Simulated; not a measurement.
A periodic model of liquid or glassy (it is in mid-quench) silicon nitride (Si45N60): The frame is taken from the quench, at a set temperature of 2392 K (mean kinetic temperature of the ramp that ends there 2773 K), run with the CHGNet potential and a short-range wall. N atoms were pushed apart under 1.9 Å during the dynamics, to hinder bonds among them. The volume is set by the preparation, not predicted. It is a model cell: composition and starting density were chosen by hand, and all elements were melted together. The stretch lasted under a few ps.

```yaml
crystal:
  lattice:
    - [10.69537, 0.00000, 0.00000]
    - [0.00000, 10.69537, 0.00000]
    - [0.00000, 0.00000, 10.69537]
  atoms:
    - { symbol: Si, position: [0.44157, 0.74735, 0.44769] }
    - { symbol: Si, position: [0.79855, 0.07046, 0.07223] }
    - { symbol: Si, position: [0.09013, 0.70729, 0.29941] }
    - { symbol: Si, position: [0.11432, 0.16972, 0.01600] }
    - { symbol: Si, position: [0.57715, 0.09020, 0.30536] }
    - { symbol: Si, position: [0.26652, 0.36251, 0.67118] }
    - { symbol: Si, position: [0.17061, 0.46039, 0.92636] }
    - { symbol: Si, position: [0.91883, 0.60850, 0.94522] }
    - { symbol: Si, position: [0.51874, 0.81837, 0.25317] }
    - { symbol: Si, position: [0.40986, 0.42053, 0.47630] }
    - { symbol: Si, position: [0.82799, 0.49696, 0.23384] }
    - { symbol: Si, position: [0.92853, 0.32644, 0.09095] }
    - { symbol: Si, position: [0.24858, 0.02269, 0.66933] }
    - { symbol: Si, position: [0.96788, 0.56551, 0.53095] }
    - { symbol: Si, position: [0.57446, 0.56687, 0.58991] }
    - { symbol: Si, position: [0.20764, 0.47690, 0.36508] }
    - { symbol: Si, position: [0.40300, 0.52444, 0.83918] }
    - { symbol: Si, position: [0.70890, 0.37220, 0.45253] }
    - { symbol: Si, position: [0.15996, 0.92026, 0.10531] }
    - { symbol: Si, position: [0.23542, 0.88323, 0.40994] }
    - { symbol: Si, position: [0.92985, 0.83400, 0.09302] }
    - { symbol: Si, position: [0.87061, 0.26378, 0.29082] }
    - { symbol: Si, position: [0.62723, 0.27910, 0.84321] }
    - { symbol: Si, position: [0.39311, 0.13081, 0.04479] }
    - { symbol: Si, position: [0.09794, 0.79927, 0.63145] }
    - { symbol: Si, position: [0.04601, 0.94435, 0.82759] }
    - { symbol: Si, position: [0.15756, 0.65356, 0.08685] }
    - { symbol: Si, position: [0.94699, 0.08834, 0.51511] }
    - { symbol: Si, position: [0.48560, 0.42025, 0.03169] }
    - { symbol: Si, position: [0.58714, 0.61642, 0.20031] }
    - { symbol: Si, position: [0.50035, 0.76096, 0.76132] }
    - { symbol: Si, position: [0.42809, 0.97739, 0.57005] }
    - { symbol: Si, position: [0.38262, 0.71790, 0.00634] }
    - { symbol: Si, position: [0.74262, 0.84108, 0.88485] }
    - { symbol: Si, position: [0.04491, 0.21725, 0.76469] }
    - { symbol: Si, position: [0.77848, 0.97192, 0.33325] }
    - { symbol: Si, position: [0.81870, 0.65788, 0.68158] }
    - { symbol: Si, position: [0.89339, 0.42332, 0.84389] }
    - { symbol: Si, position: [0.42911, 0.33432, 0.19739] }
    - { symbol: Si, position: [0.52044, 0.22025, 0.60398] }
    - { symbol: Si, position: [0.80761, 0.67728, 0.41383] }
    - { symbol: Si, position: [0.00745, 0.31791, 0.50945] }
    - { symbol: Si, position: [0.77891, 0.21885, 0.67168] }
    - { symbol: Si, position: [0.51132, 0.01673, 0.82687] }
    - { symbol: Si, position: [0.85120, 0.89762, 0.59026] }
    - { symbol: N, position: [0.22512, 0.19871, 0.70888] }
    - { symbol: N, position: [0.41100, 0.33107, 0.60683] }
    - { symbol: N, position: [0.09657, 0.33538, 0.04754] }
    - { symbol: N, position: [0.39292, 0.29145, 0.04241] }
    - { symbol: N, position: [0.23364, 0.78371, 0.03245] }
    - { symbol: N, position: [0.53910, 0.39621, 0.88918] }
    - { symbol: N, position: [0.83006, 0.95298, 0.16629] }
    - { symbol: N, position: [0.02395, 0.94444, 0.00720] }
    - { symbol: N, position: [0.74907, 0.35919, 0.28933] }
    - { symbol: N, position: [0.50152, 0.72917, 0.11323] }
    - { symbol: N, position: [0.38440, 0.85494, 0.36166] }
    - { symbol: N, position: [0.68364, 0.26728, 0.56859] }
    - { symbol: N, position: [0.01643, 0.94004, 0.65696] }
    - { symbol: N, position: [0.15225, 0.37282, 0.53912] }
    - { symbol: N, position: [0.18518, 0.58645, 0.22497] }
    - { symbol: N, position: [0.52876, 0.07431, 0.48695] }
    - { symbol: N, position: [0.80273, 0.96661, 0.95746] }
    - { symbol: N, position: [0.56611, 0.44817, 0.45378] }
    - { symbol: N, position: [0.73419, 0.63600, 0.55586] }
    - { symbol: N, position: [0.59840, 0.15021, 0.73635] }
    - { symbol: N, position: [0.75016, 0.62283, 0.26826] }
    - { symbol: N, position: [0.39342, 0.58868, 0.52441] }
    - { symbol: N, position: [0.77287, 0.85211, 0.72579] }
    - { symbol: N, position: [0.15815, 0.52183, 0.50021] }
    - { symbol: N, position: [0.56449, 0.86453, 0.86262] }
    - { symbol: N, position: [0.84674, 0.56758, 0.79502] }
    - { symbol: N, position: [0.96893, 0.68673, 0.66336] }
    - { symbol: N, position: [0.59418, 0.94298, 0.29721] }
    - { symbol: N, position: [0.24313, 0.07015, 0.05278] }
    - { symbol: N, position: [0.01786, 0.71402, 0.14567] }
    - { symbol: N, position: [0.94316, 0.18862, 0.63815] }
    - { symbol: N, position: [0.72850, 0.12641, 0.24255] }
    - { symbol: N, position: [0.56481, 0.58085, 0.75538] }
    - { symbol: N, position: [0.04204, 0.38385, 0.82496] }
    - { symbol: N, position: [0.96725, 0.39606, 0.24006] }
    - { symbol: N, position: [0.51905, 0.11232, 0.95767] }
    - { symbol: N, position: [0.97335, 0.18974, 0.38709] }
    - { symbol: N, position: [0.11976, 0.89817, 0.25901] }
    - { symbol: N, position: [0.46957, 0.18846, 0.22913] }
    - { symbol: N, position: [0.45287, 0.82848, 0.60865] }
    - { symbol: N, position: [0.96033, 0.63186, 0.37543] }
    - { symbol: N, position: [0.19047, 0.85266, 0.75950] }
    - { symbol: N, position: [0.26769, 0.44034, 0.80207] }
    - { symbol: N, position: [0.38877, 0.01169, 0.72483] }
    - { symbol: N, position: [0.87791, 0.42850, 0.50493] }
    - { symbol: N, position: [0.82277, 0.74164, 0.00706] }
    - { symbol: N, position: [0.54507, 0.70164, 0.34008] }
    - { symbol: N, position: [0.78721, 0.28774, 0.82456] }
    - { symbol: N, position: [0.56433, 0.45653, 0.16420] }
    - { symbol: N, position: [0.90934, 0.17950, 0.06338] }
    - { symbol: N, position: [0.06297, 0.11161, 0.87852] }
    - { symbol: N, position: [0.34653, 0.41930, 0.33258] }
    - { symbol: N, position: [0.82476, 0.44367, 0.02268] }
    - { symbol: N, position: [0.25588, 0.98137, 0.51982] }
    - { symbol: N, position: [0.80699, 0.84632, 0.44577] }
    - { symbol: N, position: [0.34347, 0.54956, 0.01418] }
    - { symbol: N, position: [0.39555, 0.69128, 0.85869] }
    - { symbol: N, position: [0.07161, 0.60483, 0.92919] }
    - { symbol: N, position: [0.13301, 0.78923, 0.47491] }
    - { symbol: N, position: [0.78838, 0.05296, 0.51801] }
```

Level of theory: PBE, scalar-relativistic without spin-orbit coupling (plane waves to 420 eV, PAW). Sampling: the zone centre alone; Fermi-Dirac width 0.1 eV; no spin polarisation.

Question: What static pressure (without the ions' kinetic part) does the frame have on this sampling and cutoff?

Answer: 1.79 GPa

Question: What forces act on the atoms?

Answer: 
```
atom     Fx     Fy     Fz
----  -----  -----  -----
Si1    0.24  -5.81   6.98
Si2   -0.80  -1.04   0.84
Si3   -2.25   2.57   0.08
Si4   -1.32   0.75   0.63
Si5   -2.01   5.13   0.65
Si6   -2.47  -6.42  -1.43
Si7   -4.00  -0.90   1.06
Si8   -4.50   2.69   2.55
Si9   -3.14   4.45  -1.97
Si10   3.20   4.76  -0.66
Si11   2.75  -3.59  -0.91
Si12   3.70   4.71  -2.34
Si13  -5.05   1.75   2.75
Si14   3.91   0.32  -1.54
Si15  -1.54   0.04  -1.26
Si16  -0.83   1.56  -7.51
Si17   2.48   2.84   0.35
Si18  -0.24   1.20  -1.64
Si19   1.04   0.10  -2.18
Si20  -2.44   0.77  -5.33
Si21  -2.79   3.06  -1.06
Si22  -0.19  -2.82  -0.86
Si23  -0.83  -2.02   1.48
Si24   0.73   1.74   2.63
Si25  -0.38  -0.11   0.18
Si26   1.59   0.74   2.79
Si27  -2.45   0.50  -2.93
Si28  -0.32  -2.03  -2.31
Si29  -1.18   2.26  -3.83
Si30   0.33  -1.30   2.71
Si31  -0.89  -1.85  -2.22
Si32   1.41   0.43  -3.02
Si33  -2.10  -0.69   1.76
Si34   0.05   2.57   0.76
Si35   4.88   1.99   0.53
Si36  -0.86  -0.38  -2.08
Si37  -1.62   5.32   1.93
Si38  -3.83  -2.29   0.75
Si39  -1.07  -1.72   5.67
Si40   3.90  -4.84  -1.96
Si41  -1.18   4.27  -2.34
Si42  -3.00  -1.38  -1.65
Si43   0.84  -3.78   2.44
Si44   1.51   1.64   1.17
Si45  -1.84   2.25   1.32
N46   -3.65   0.02  -0.51
N47   -0.95   0.76   0.22
N48    2.07  -1.28  -1.43
N49   -1.80   3.21   1.89
N50    2.40   0.91   1.68
N51   -0.13   1.15  -1.19
N52    2.83  -5.61   6.05
N53    2.36  -3.25   0.83
N54   -2.51   1.91   3.14
N55    1.33   0.79   1.09
N56   -2.40   1.80  -2.85
N57   -2.67   3.18  -3.40
N58   -4.38   1.28  -1.75
N59    2.55   1.40   1.32
N60    0.67  -0.96   5.59
N61   -1.27   2.96   1.38
N62   -1.99   1.81  -3.12
N63    3.16   0.66   1.52
N64   -2.11  -1.88  -1.78
N65    0.09   0.82   0.92
N66   -2.39   1.42  -1.14
N67    1.90   0.51   0.63
N68    0.65  -3.78  -0.90
N69   -4.26   0.16   3.54
N70    1.63   1.25  -0.19
N71   -0.41  -3.93   5.25
N72    4.26   0.08  -4.83
N73    2.52  -2.43  -1.02
N74   -0.31  -0.37   1.03
N75   -0.70  -0.59   1.35
N76    0.74   3.70   1.35
N77    1.03   1.13   2.64
N78   -1.00   1.49  -3.02
N79   -0.82  -2.88  -2.48
N80   -1.22  -0.21  -0.42
N81    0.11  -1.69  -1.26
N82    1.11   1.58   3.00
N83    2.64  -1.17   2.75
N84    0.44  -2.70   0.95
N85    2.07  -4.18  -1.71
N86   -1.20  -0.71   2.28
N87   -0.62   1.99   0.36
N88    2.32   1.93   0.22
N89    3.00   1.23   0.98
N90    1.93  -0.89   1.46
N91    0.58  -2.41  -3.64
N92    2.53  -4.93   0.88
N93    0.42   0.73  -2.04
N94   -2.03   0.12  -0.44
N95    1.12   0.17   0.99
N96   -0.97  -0.71  -3.33
N97    0.68  -3.03  -1.93
N98    2.88   0.89  -0.53
N99    3.04   4.26   3.17
N100   0.36  -3.55  -2.36
N101   0.43  -3.23  -0.62
N102   0.27  -0.20  -4.21
N103   4.71  -1.91   2.07
N104  -0.53  -3.34  -0.32
N105   2.08  -0.93   0.89
```
(forces in eV/Å)
